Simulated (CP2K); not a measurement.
A working CP2K input for LaS2 (Pna2_1, 24 atoms in the cell) (DFT LDA (Pade form), GPW, DZVP-MOLOPT-SR-GTH basis, GTH-PADE potentials (GTH_POTENTIALS)):

```
&GLOBAL
  PROJECT calc
  RUN_TYPE ENERGY_FORCE
  PRINT_LEVEL MEDIUM
&END GLOBAL
&FORCE_EVAL
  METHOD Quickstep
  STRESS_TENSOR ANALYTICAL
  &DFT
    BASIS_SET_FILE_NAME BASIS_MOLOPT
    BASIS_SET_FILE_NAME BASIS_MOLOPT_UCL
    POTENTIAL_FILE_NAME GTH_POTENTIALS
    &QS
      METHOD GPW
      EPS_DEFAULT 1E-10
    &END QS
    &MGRID
      CUTOFF 500
      REL_CUTOFF 60
      NGRIDS 5
    &END MGRID
    &SCF
      SCF_GUESS ATOMIC
      EPS_SCF 1E-6
      MAX_SCF 100
      ADDED_MOS 29
      &DIAGONALIZATION
        ALGORITHM STANDARD
      &END DIAGONALIZATION
      &MIXING
        METHOD BROYDEN_MIXING
        ALPHA 0.3
        NBUFFER 8
        BETA 1
      &END MIXING
    &END SCF
    &KPOINTS
      SCHEME MONKHORST-PACK 2 4 1
      GAMMA_CENTERED T
    &END KPOINTS
    &XC
      &XC_FUNCTIONAL PADE
      &END XC_FUNCTIONAL
    &END XC
    &PRINT
      &MO
        EIGENVALUES T
        OCCUPATION_NUMBERS T
        NDIGITS 8
        FILENAME mo
        &EACH
          QS_SCF 0
        &END EACH
        ADD_LAST NUMERIC
      &END MO
      &MULLIKEN ON
      &END MULLIKEN
    &END PRINT
  &END DFT
  &SUBSYS
    &CELL
      A 8.15231700 0.00000000 0.00000000
      B 0.00000000 4.14755200 0.00000000
      C 0.00000000 0.00000000 16.38208800
      PERIODIC XYZ
    &END CELL
    &COORD
      SCALED
      La       0.63917000     0.28071000     0.85849000
      La       0.36083000     0.71929000     0.35849000
      La       0.86083000     0.78071000     0.35849000
      La       0.13917000     0.21929000     0.85849000
      La       0.87082000     0.78124000     0.63571000
      La       0.12918000     0.21876000     0.13571000
      La       0.62918000     0.28124000     0.13571000
      La       0.37082000     0.71876000     0.63571000
      S        0.89711000     0.35578000     0.99668000
      S        0.10289000     0.64422000     0.49668000
      S        0.60289000     0.85578000     0.49668000
      S        0.39711000     0.14422000     0.99668000
      S        0.60364000     0.83793000     0.99721000
      S        0.39636000     0.16207000     0.49721000
      S        0.89636000     0.33793000     0.49721000
      S        0.10364000     0.66207000     0.99721000
      S        0.62769000     0.26042000     0.67964000
      S        0.37231000     0.73958000     0.17964000
      S        0.87231000     0.76042000     0.17964000
      S        0.12769000     0.23958000     0.67964000
      S        0.88337000     0.76302000     0.81427000
      S        0.11663000     0.23698000     0.31427000
      S        0.61663000     0.26302000     0.31427000
      S        0.38337000     0.73698000     0.81427000
    &END COORD
    &KIND La
      BASIS_SET DZVP-MOLOPT-SR-GTH-q11
      POTENTIAL GTH-PADE-q11
    &END KIND
    &KIND S
      BASIS_SET DZVP-MOLOPT-SR-GTH-q6
      POTENTIAL GTH-PADE-q6
    &END KIND
  &END SUBSYS
  &PRINT
    &FORCES ON
    &END FORCES
    &STRESS_TENSOR ON
    &END STRESS_TENSOR
  &END PRINT
&END FORCE_EVAL
```

The run converged in 15 iterations: free energy E − TS -11410.3762 eV; top of the valence band (on the code's own zero) 7.33 eV; gap on the k-point mesh 0.30 eV; pressure -3.81 GPa; largest force (vector length) 0.116 eV/Å. Each of these slips is then made, one at a time:

(1)
```diff
-      BASIS_SET DZVP-MOLOPT-SR-GTH-q11
+      BASIS_SET DZVP-MOLOPT-LR-SR-GTH-q11
```

(2)
fractional and Cartesian coordinates mixed up: the atoms' Cartesian coordinates in Å are written in `&COORD`, while the keyword `SCALED` stays

**Question.** Predict the outcome of each change.

**Answer.** 
(1) A basis or potential name that is not in the library file. The program stopped before any SCF iteration, with the message: The requested basis set <DZVP-MOLOPT-LR-SR-GTH-q11> for element <La> was not found in the basis set files <BASIS_MOLOPT><BASIS_MOLOPT_UCL> aobasis/basis_set_types.F:1523.

(2) Fractional and Cartesian coordinates mixed up. The run converged in 48 iterations without an error; against the sound input the free energy rises by 119 eV/atom, the pressure goes from -3.81 to 857.4 GPa, the largest force goes from 0.116 to 2062 eV/Å and the gap on the mesh goes from 0.296 to 0.050 eV. The full log also holds: “WARNING in particle_methods.F:720 :: The distance between the atoms  20 and 23 is only 0.482 angstrom and thus smaller than the threshold  of 0.500 angstrom”.

The starting cell comes from a database of computed structures (which also holds hypothetical and non-ambient phases and stackings), without a prior relaxation at this level. Its lattice was rescaled by a random factor within 2.5 % of one. Values carry the incompleteness of an atom-centred basis. In the base run, with a pressure of about -4 GPa the cell is away from its equilibrium volume at this level.

Left out of this page: 5 runs of the series outside the window shown, repeating another row's setting, or not comparable.
